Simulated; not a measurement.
TiO2 under load (space group I4_1/amd), PBEsol, rigid bands. Condition of this run: biaxial strain xx = yy = +3 %, z clamped, atoms kept at their unstrained fractional positions (not relaxed under the strain). Band gap 1.97 eV, N_c = 2.21e19 cm⁻³ and N_v = 2.12e20 cm⁻³ at 300 K, conductivity masses along z (a = (-1.94, 1.94, 4.78) Å; b = (1.94, -1.94, 4.78) Å; c = (1.94, 1.94, -4.78) Å) of 4.17 mₑ (electrons) and 1.11 mₑ (holes). Take k_BT = 0.02585 eV.

Q: What thermal injection velocity √(2k_BT/πm) limits a ballistic channel along the direction named?

A: 2.63e6 cm/s for electrons and 5.11e6 cm/s for holes, a ratio of √(m_h/m_e) = 0.516, for dilute carriers.

Q: Find the intrinsic carrier density and the intrinsic Fermi level.

A: n_i = √(N_c N_v) exp(−E_g/2k_BT) = 6.84e19 × exp(−38.10) = 1.9e3 cm⁻³. The level lies (k_BT/2) ln(N_v/N_c) = 29 meV from mid-gap (positive towards the conduction band). Each 0.1 eV added to the gap lowers n_i by a factor of 6.9.

Q: A film of it is 5 nm thick, with its normal along the direction named. Estimate the confinement energies in an infinite well.

A: ħ²π²/(2m t²) = 0.376 eV·nm²/(m/mₑ × t²) gives 3.61 meV for electrons and 13.6 meV for holes, so the gap would widen to about 1.99 eV. Finite barriers and nonparabolic bands lower this, and with several valleys or bands the heaviest mass along the normal sets the lowest level, not this average.

Rigid bands with the computed gap; masses take one relaxation time for all states. Spin-orbit coupling is left out; where it splits the top of the valence band, N_v and the p-type Seebeck coefficient come out somewhat high without it.
